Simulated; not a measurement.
Reference: AlP (F-43m), PBE with spin-orbit coupling, rigid bands (plane waves, PAW); axes and stresses refer to this cell.

```xyz
2
Lattice="0.0000 2.7352 2.7352 2.7352 0.0000 2.7352 2.7352 2.7352 0.0000" Properties=species:S:1:pos:R:3 pbc="T T T"
Al     0.0000     0.0000     0.0000
P      1.3676     1.3676     1.3676
```

The hole conductivity mass is 0.70 mₑ and the Seebeck coefficient, n-type 1e19 cm⁻³ comes out as -266 μV/K. The band gap is 1.57 eV.

Question: Change: biaxial stress in (001) of 1.4 GPa (compression positive). What happens to hole conductivity mass, Seebeck coefficient, n-type 1e19 cm⁻³, band gap?

Answer: hole conductivity mass shrinks to 0.61 mₑ; Seebeck coefficient, n-type 1e19 cm⁻³ decreases in size to -237 μV/K; band gap falls to 1.48 eV.

Question: Change: hydrostatic pressure of -1.4 GPa (compression positive). What happens to hole conductivity mass, Seebeck coefficient, n-type 1e19 cm⁻³, band gap?

Answer: hole conductivity mass moves little, to 0.71 mₑ; Seebeck coefficient, n-type 1e19 cm⁻³ moves little, to -268 μV/K; band gap moves little, to 1.61 eV.

Question: Change: hydrostatic pressure of 5.6 GPa (compression positive). What happens to hole conductivity mass, Seebeck coefficient, n-type 1e19 cm⁻³, band gap?

Answer: hole conductivity mass moves little, to 0.68 mₑ; Seebeck coefficient, n-type 1e19 cm⁻³ moves little, to -261 μV/K; band gap decreases to 1.46 eV.

Question: Change: hydrostatic pressure of 8.4 GPa (compression positive). What happens to hole conductivity mass, Seebeck coefficient, n-type 1e19 cm⁻³, band gap?

Answer: hole conductivity mass falls to 0.67 mₑ; Seebeck coefficient, n-type 1e19 cm⁻³ moves little, to -259 μV/K; band gap drops to 1.40 eV.

Question: Change: uniaxial stress along [001] of -1.4 GPa (compression positive). What happens to hole conductivity mass, Seebeck coefficient, n-type 1e19 cm⁻³, band gap?

Answer: hole conductivity mass decreases to 0.62 mₑ; Seebeck coefficient, n-type 1e19 cm⁻³ falls in size to -239 μV/K; band gap falls to 1.51 eV.

Question: Change: uniaxial stress along [001] of -4.2 GPa (compression positive). What happens to hole conductivity mass, Seebeck coefficient, n-type 1e19 cm⁻³, band gap?

Answer: hole conductivity mass decreases to 0.51 mₑ; Seebeck coefficient, n-type 1e19 cm⁻³ shrinks in size to -239 μV/K; band gap shrinks to 1.40 eV.

Masses are for dilute carriers at 300 K, harmonic means over directions unless an axis is named. Seebeck coefficients are for the stated density at 300 K, with one relaxation time for all states and whether or not that doping can be reached. Stresses and pressures are the targets of the relaxation.  The structure type is held under load, also where the real crystal would transform.
